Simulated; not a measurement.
Seebeck coefficient (μV/K, mean over directions) of p-type CuI (P6_3mc) against carrier density, PBEsol with spin-orbit coupling, rigid bands. Computed gap 1.05 eV; densities at which minority carriers matter at this gap, or further valleys turn the trend, are left out. Conductivity mass 0.76 mₑ (harmonic mean over directions), N_v = 1.5e19 cm⁻³ at 300 K.

```json
[
 {"hole density": "1e16 cm⁻³", "300 K": "867", "500 K": "958"},
 {"hole density": "1e17 cm⁻³", "300 K": "669", "500 K": "759"},
 {"hole density": "1e18 cm⁻³", "300 K": "472", "500 K": "561"},
 {"hole density": "3e18 cm⁻³", "300 K": "?", "500 K": "467"},
 {"hole density": "1e19 cm⁻³", "300 K": "?", "500 K": "366"},
 {"hole density": "3e19 cm⁻³", "300 K": "205", "500 K": "277"},
 {"hole density": "1e20 cm⁻³", "300 K": "132", "500 K": "188"},
 {"hole density": "3e20 cm⁻³", "300 K": "75", "500 K": "116"},
 {"hole density": "1e21 cm⁻³", "300 K": "36", "500 K": "?"}
]
```

Problem. What belongs in the gaps?

Solution. 
- 3e18 cm⁻³, 300 K: 379
- 1e19 cm⁻³, 300 K: 283
- 1e21 cm⁻³, 500 K: 61

Rigid bands with a gap fixed in temperature, one relaxation time for all states, no polarons or phonon drag, and whether or not such doping can be reached.

Formula and space group known from diffraction (Crystallography Open Database), not checked to be the room-temperature form: CuI (P6_3mc).
